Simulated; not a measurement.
Starting geometry of a relaxation of a model of amorphous Si16O36 on diamond (111), as a machine-learned potential (CHGNet) left it. It is a model cell: composition and starting density were chosen by hand.

```xyz
172
Lattice="7.5764 0.0000 0.0000 0.0000 8.7485 0.0000 0.0000 0.0000 22.5548" Properties=species:S:1:pos:R:3 pbc="T T T"
C      1.2256     0.6824     0.4276
C      7.5554     2.8502     0.4141
C      1.2396     5.0421     0.4133
C      7.5321     7.2260     0.4071
C      3.7517     0.6711     0.4318
C      2.5178     2.8386     0.2639
C      3.7784     5.0533     0.2832
C      2.4220     7.2685     0.2321
C      6.2622     0.7216     0.3228
C      5.0938     2.8455     0.3993
C      6.2941     4.9924     0.3054
C      4.9999     7.1889     0.2197
C      7.5566     8.6815     0.7492
C      1.2313     2.1193     0.7690
C      0.0058     4.3024     0.7824
C      1.2007     6.4969     0.7743
C      2.4765     8.7203     0.7793
C      3.7872     2.1054     0.7964
C      2.4916     4.3249     0.7321
C      3.7215     6.5207     0.7604
C      4.9931     8.6909     0.7638
C      6.3311     2.1458     0.9143
C      5.0386     4.3094     0.8470
C      6.3011     6.4961     0.7464
C      7.5555     8.7074     2.3670
C      1.2621     2.1494     2.3700
C      7.5596     4.3370     2.3750
C      1.2471     6.5243     2.3643
C      2.5074     8.6989     2.3733
C      3.7767     2.1488     2.3751
C      2.5165     4.3300     2.3378
C      3.7529     6.5295     2.3315
C      5.0365     8.6875     2.3532
C      6.3082     2.1398     2.4343
C      5.0338     4.3390     2.3889
C      6.2874     6.5117     2.3401
C      0.0034     1.4140     2.9010
C      1.2574     3.6101     2.8733
C      7.5583     5.7975     2.8704
C      1.2461     7.9802     2.8835
C      2.5181     1.4182     2.8850
C      3.7703     3.6094     2.8805
C      2.5092     5.7915     2.8620
C      3.7705     7.9777     2.8742
C      5.0374     1.4090     2.8926
C      6.3033     3.6143     2.9056
C      5.0255     5.8042     2.8645
C      6.2989     7.9722     2.8671
C      0.0087     1.4329     4.4413
C      1.2657     3.6275     4.4229
C      7.5713     5.8142     4.4171
C      1.2628     7.9982     4.4322
C      2.5279     1.4387     4.4329
C      3.7847     3.6301     4.4290
C      2.5239     5.8146     4.4185
C      3.7836     7.9982     4.4270
C      5.0455     1.4333     4.4350
C      6.3131     3.6284     4.4406
C      5.0434     5.8191     4.4175
C      6.3084     7.9957     4.4192
C      1.2734     0.7082     4.9532
C      0.0071     2.8992     4.9439
C      1.2620     5.0898     4.9354
C      7.5748     7.2719     4.9374
C      3.7869     0.7089     4.9509
C      2.5279     2.9012     4.9456
C      3.7866     5.0932     4.9426
C      2.5260     7.2730     4.9512
C      6.3142     0.7074     4.9404
C      5.0481     2.8990     4.9433
C      6.3102     5.0919     4.9360
C      5.0468     7.2745     4.9436
C      1.2836     0.7229     6.4967
C      0.0190     2.9112     6.4839
C      1.2737     5.1037     6.4848
C      0.0084     7.2834     6.4828
C      3.7990     0.7257     6.4974
C      2.5376     2.9180     6.4923
C      3.7974     5.1091     6.4948
C      2.5371     7.2902     6.5084
C      6.3242     0.7220     6.4812
C      5.0583     2.9150     6.4850
C      6.3220     5.1012     6.4788
C      5.0557     7.2834     6.4920
C      0.0194     8.7420     6.9843
C      1.2870     2.1810     7.0012
C      0.0075     4.3763     6.9926
C      1.2724     6.5616     7.0136
C      2.5483     0.0045     7.0351
C      3.8021     2.1831     7.0082
C      2.5376     4.3876     7.0043
C      3.7921     6.5684     7.0303
C      5.0574     8.7466     7.0026
C      6.3237     2.1920     6.9851
C      5.0672     4.3737     6.9953
C      6.3278     6.5550     6.9920
C      0.0008     0.0297     8.5660
C      1.2745     2.2130     8.6056
C      0.0430     4.3678     8.5631
C      1.2678     6.5719     8.5714
C      2.5634     0.0306     8.5971
C      3.8187     2.2374     8.5796
C      2.5440     4.3661     8.6099
C      3.8293     6.5620     8.6253
C      5.1077     8.7423     8.5686
C      6.3723     2.1937     8.5495
C      5.0552     4.3990     8.5936
C      6.3104     6.5793     8.5893
C      0.0292     1.4708     8.9134
C      1.2863     3.6534     8.9375
C      0.0116     5.8275     9.0500
C      1.2820     8.0554     9.0724
C      2.5626     1.5057     9.1232
C      3.8127     3.6692     8.9442
C      2.5199     5.8531     9.1535
C      3.8387     8.0420     9.1360
C      5.1151     1.4758     9.0659
C      6.3464     3.6541     9.0737
C      5.0696     5.8435     8.9526
C      6.3437     8.0297     8.9206
Si     1.1845     6.8512    11.3956
Si     3.4822     0.4142    19.0006
Si     6.7786     4.6658    11.5776
Si     4.4592     5.3009    21.0482
Si     2.0295     4.9087    19.2403
Si     1.6130     3.8732    16.2199
Si     4.8681     0.5435    14.1256
Si     6.2941     6.8236    13.1249
Si     7.2917     1.5246    16.0151
Si     2.7515     2.6690    20.9815
Si     0.9163     5.4207    13.7721
Si     5.8081     2.7148    21.1642
Si     3.9300     0.8711    11.1802
Si     1.3384     7.5389    19.9648
Si     2.6584     1.2388    16.1110
Si     6.5310     0.8279    19.0410
O      2.5421     7.8481    18.8992
O      1.7518     4.9893    15.0596
O      6.7145     0.9872    17.4294
O      1.9507     4.5488    17.6612
O      3.1571     1.2422    17.6543
O      1.8750     6.3540    12.8266
O      4.2665     3.3453    20.6551
O      4.2248     1.1992    12.7482
O      7.3482     7.5631    12.1496
O      1.1334     0.7105    15.7872
O      1.7125     3.5680    20.1227
O      2.4352     5.8980    10.5176
O      4.9521     6.9257    21.3672
O      0.3233     4.2493    12.7060
O      0.1130     8.5901    19.7078
O      5.0606     0.1054    19.1746
O      7.1610     6.1735    14.3549
O      6.1090     4.6614    21.3352
O      3.5197     5.4650    19.7179
O      6.4905     2.3797    19.6565
O      5.6124     5.5541    12.2754
O      6.3467     3.5636    10.5112
O      5.1538     7.7590    13.7075
O      2.2167     7.3919    21.3850
O      2.7607     2.8196    15.7532
O      2.8755     1.2216    20.2956
O      3.9022     8.0767    10.5845
O      1.2952     8.1789    10.4440
O      3.6888     0.3997    15.2156
O      0.1416     3.1170    16.1744
O      0.0270     5.7699    10.5466
O      6.1930     1.2862    14.7964
O      0.8758     6.0120    19.6041
O      2.6053     1.6237    10.5705
O      6.1165     1.0450    21.5322
O      5.2419     1.4701    10.4442
```

The numbers are results of PBE, scalar-relativistic without spin-orbit coupling (plane waves to 420 eV, PAW), not measurements. Sampling: a 2×2×1 Γ-centred mesh; Fermi-Dirac width 0.05 eV; no spin polarisation. The cell may change along c alone.

Neighbours within C-C 1.78 Å, C-Si 2.19 Å, C-O 1.70 Å, Si-Si 2.60 Å, Si-O 2.22 Å, O-O 1.58 Å count as bonded. Two cations that share two anions don't count as bonded, nor two that share one unless they lie closer than C-C 1.63 Å, C-Si 2.00 Å, Si-Si 2.38 Å.

Q: What does the relaxation do?

A: The energy falls by 9 meV/atom in 15 steps, and the largest force component goes from 2.10 to 0.022 eV/Å. The calculation finished and met its thresholds. The volume changes by -0.2 %, to 1492.1 Å³ (the energy change holds a step of up to some meV/atom where a fresh plane-wave basis is taken at the new cell). Stress components of up to 2.3 GPa stay. Mean coordination at one set of cut-offs (metal atoms count anions alone where O, N, F or Cl are present; crystal and film together): C 3.92 to 3.92, Si 4.19 to 4.25, O 2.08 to 2.08. A later run seeded with moments kept them and lay lower, so this end isn't the lowest state found.

Q: How do the atoms move (Å, apart from the cell's own change and a common shift)?

A: 
| atom | dx | dy | dz |
|---|---|---|---|
| O138 | 0.28 | -0.03 | -0.11 |
| Si132 | 0.28 | 0.04 | 0.09 |
| O159 | 0.09 | -0.16 | 0.21 |
| O165 | 0.19 | -0.08 | 0.19 |
| O166 | 0.18 | 0.00 | -0.17 |
| O157 | 0.08 | -0.17 | 0.15 |
| O144 | 0.05 | -0.22 | 0.09 |
| O153 | 0.16 | -0.14 | 0.10 |
| Si128 | 0.07 | -0.17 | 0.15 |
| O150 | 0.20 | 0.07 | -0.09 |
| Si130 | 0.14 | 0.14 | -0.12 |
| O139 | 0.20 | 0.11 | 0.04 |
| Si126 | 0.19 | -0.03 | -0.12 |
| O169 | 0.09 | 0.06 | -0.19 |
| O143 | 0.12 | 0.13 | -0.13 |
| Si127 | 0.12 | -0.14 | 0.12 |
| O161 | 0.17 | -0.06 | -0.10 |
| O155 | 0.09 | 0.11 | -0.14 |
| Si125 | 0.11 | 0.07 | -0.15 |
| O140 | 0.15 | 0.01 | -0.13 |
| Si131 | 0.19 | 0.02 | -0.02 |
| O145 | 0.03 | -0.15 | 0.12 |
| O154 | 0.04 | 0.17 | 0.06 |
| O156 | 0.17 | 0.08 | 0.03 |
| O142 | 0.12 | 0.13 | 0.03 |
| C2 | -0.10 | 0.02 | -0.15 |
| O152 | 0.10 | 0.11 | -0.09 |
| O147 | 0.09 | 0.10 | -0.10 |
| O141 | -0.01 | 0.14 | 0.08 |
| O162 | 0.13 | 0.04 | 0.09 |
| O168 | 0.14 | -0.09 | 0.01 |
| Si129 | 0.16 | -0.01 | -0.01 |
| O146 | 0.15 | -0.03 | 0.00 |
| Si136 | 0.11 | 0.09 | 0.04 |
| Si135 | 0.13 | -0.01 | 0.05 |
| O137 | 0.10 | 0.09 | 0.01 |
| Si122 | 0.09 | 0.09 | 0.03 |
| Si133 | 0.04 | -0.07 | 0.07 |
| O151 | 0.09 | 0.05 | 0.02 |
| O164 | -0.09 | -0.02 | 0.04 |
| C14 | -0.05 | 0.04 | -0.07 |
| O149 | -0.05 | 0.08 | 0.01 |
| C98 | -0.03 | -0.02 | 0.09 |
| Si134 | 0.08 | 0.03 | -0.04 |
| Si123 | 0.09 | -0.03 | 0.00 |
| C13 | -0.05 | 0.03 | -0.07 |
| O171 | -0.05 | -0.04 | -0.04 |
| C107 | -0.03 | -0.02 | 0.06 |
| O158 | 0.06 | -0.04 | 0.01 |
| C6 | -0.02 | 0.03 | -0.06 |
| O167 | -0.05 | 0.03 | -0.04 |
| C22 | -0.06 | 0.01 | 0.03 |
| Si124 | 0.00 | 0.04 | -0.06 |
| C103 | -0.03 | -0.02 | 0.06 |
| O170 | 0.04 | -0.04 | 0.03 |
| C24 | -0.06 | 0.03 | 0.02 |
| C9 | -0.06 | 0.02 | -0.03 |
| C17 | -0.04 | 0.02 | -0.05 |
| C11 | -0.04 | 0.05 | -0.01 |
| C15 | -0.06 | 0.02 | -0.02 |
| C4 | -0.05 | 0.03 | 0.02 |
| C26 | -0.05 | 0.02 | -0.03 |
| C18 | -0.03 | 0.04 | -0.03 |
| C16 | -0.04 | 0.02 | -0.03 |
| O163 | 0.01 | -0.05 | -0.01 |
| C41 | -0.05 | 0.02 | -0.03 |
| Si121 | 0.04 | -0.03 | 0.03 |
| C79 | -0.05 | -0.02 | 0.02 |
| C86 | -0.05 | -0.01 | 0.00 |
| C1 | -0.05 | 0.02 | 0.01 |
| C96 | -0.05 | 0.00 | -0.01 |
| C83 | -0.05 | -0.01 | 0.02 |
| C95 | -0.05 | -0.01 | 0.00 |
| C85 | -0.05 | 0.00 | 0.00 |
| C75 | -0.05 | -0.01 | 0.02 |
| C108 | -0.03 | -0.02 | 0.04 |
| C74 | -0.05 | -0.01 | 0.01 |
| C80 | -0.05 | -0.01 | 0.00 |
| C91 | -0.04 | -0.03 | 0.00 |
| C104 | -0.05 | -0.02 | 0.00 |
| C77 | -0.05 | -0.01 | -0.01 |
| C36 | -0.05 | 0.01 | 0.02 |
| C92 | -0.05 | -0.01 | 0.00 |
| C113 | -0.02 | -0.03 | 0.04 |
| C105 | -0.05 | -0.01 | -0.02 |
| C97 | -0.02 | -0.03 | 0.04 |
| C78 | -0.04 | -0.02 | 0.02 |
| C102 | -0.02 | -0.04 | 0.00 |
| C73 | -0.05 | -0.01 | 0.01 |
| C28 | -0.05 | 0.00 | 0.01 |
| O148 | -0.02 | -0.03 | 0.04 |
| C59 | -0.05 | 0.00 | 0.01 |
| C84 | -0.05 | -0.01 | 0.01 |
| C106 | -0.05 | -0.02 | 0.00 |
| C87 | -0.05 | -0.01 | 0.01 |
| C82 | -0.05 | -0.01 | 0.01 |
| C55 | -0.05 | -0.01 | 0.01 |
| C53 | -0.05 | 0.00 | -0.01 |
| C65 | -0.05 | 0.00 | -0.01 |
| C93 | -0.05 | -0.01 | -0.01 |
| C12 | -0.04 | 0.02 | 0.00 |
| C101 | -0.04 | -0.03 | 0.02 |
| C118 | -0.02 | -0.03 | 0.03 |
| C67 | -0.05 | -0.01 | 0.00 |
| C61 | -0.05 | 0.00 | -0.01 |
| C40 | -0.04 | 0.01 | -0.02 |
| C56 | -0.05 | 0.00 | 0.00 |
| C71 | -0.05 | -0.01 | 0.00 |
| C5 | -0.03 | 0.02 | 0.03 |
| C68 | -0.05 | 0.00 | 0.00 |
| C38 | -0.04 | 0.01 | -0.02 |
| C72 | -0.05 | -0.01 | 0.00 |
| C88 | -0.04 | -0.01 | 0.01 |
| C76 | -0.04 | -0.01 | 0.01 |
| C89 | -0.04 | -0.01 | 0.00 |
| C81 | -0.05 | -0.01 | 0.00 |
| C99 | -0.04 | -0.01 | 0.00 |
| C66 | -0.05 | 0.00 | 0.00 |
| C29 | -0.04 | 0.03 | 0.00 |
| C57 | -0.04 | 0.00 | 0.00 |
| C52 | -0.05 | 0.00 | 0.00 |
| C7 | -0.02 | 0.02 | -0.03 |
| C37 | -0.04 | 0.02 | -0.02 |
| C51 | -0.04 | -0.01 | 0.01 |
| C47 | -0.04 | 0.00 | 0.01 |
| C94 | -0.04 | -0.01 | 0.00 |
| C90 | -0.04 | -0.02 | 0.00 |
| C54 | -0.04 | -0.01 | 0.00 |
| C50 | -0.04 | 0.00 | 0.00 |
| C10 | -0.03 | 0.03 | -0.01 |
| C39 | -0.04 | 0.00 | 0.00 |
| C114 | -0.03 | -0.03 | -0.01 |
| C64 | -0.04 | 0.00 | 0.00 |
| C63 | -0.04 | -0.01 | 0.01 |
| C58 | -0.04 | 0.00 | 0.00 |
| C70 | -0.04 | 0.00 | 0.00 |
| C32 | -0.04 | 0.01 | 0.00 |
| C62 | -0.04 | 0.00 | 0.00 |
| C27 | -0.04 | 0.00 | -0.01 |
| C43 | -0.04 | 0.01 | 0.00 |
| C109 | -0.03 | -0.03 | -0.01 |
| C69 | -0.04 | 0.00 | 0.00 |
| C120 | -0.03 | -0.02 | -0.02 |
| C23 | -0.04 | 0.02 | 0.01 |
| C33 | -0.04 | 0.01 | 0.01 |
| C60 | -0.04 | 0.00 | 0.01 |
| C8 | -0.03 | 0.01 | -0.02 |
| C112 | -0.03 | -0.02 | 0.03 |
| C49 | -0.04 | 0.00 | -0.01 |
| C110 | -0.04 | -0.01 | 0.01 |
| C3 | -0.04 | 0.01 | 0.01 |
| C44 | -0.04 | 0.01 | -0.01 |
| C45 | -0.04 | 0.01 | -0.01 |
| C48 | -0.04 | 0.01 | -0.01 |
| C116 | -0.03 | -0.03 | 0.00 |
| O160 | 0.01 | -0.04 | -0.01 |
| O172 | 0.00 | -0.04 | 0.02 |
| C46 | -0.04 | 0.00 | 0.00 |
| C117 | -0.03 | -0.03 | 0.00 |
| C34 | -0.04 | 0.01 | -0.01 |
| C35 | -0.04 | 0.01 | -0.01 |
| C30 | -0.04 | 0.01 | -0.01 |
| C115 | -0.03 | -0.02 | 0.01 |
| C31 | -0.04 | 0.01 | 0.01 |
| C119 | -0.03 | -0.03 | 0.01 |
| C111 | -0.03 | -0.01 | 0.01 |
| C42 | -0.03 | 0.01 | -0.01 |
| C19 | -0.01 | 0.01 | -0.02 |
| C25 | -0.03 | 0.01 | 0.01 |
| C100 | -0.02 | -0.01 | 0.01 |
| C20 | -0.03 | 0.00 | 0.01 |
| C21 | -0.02 | 0.00 | -0.01 |
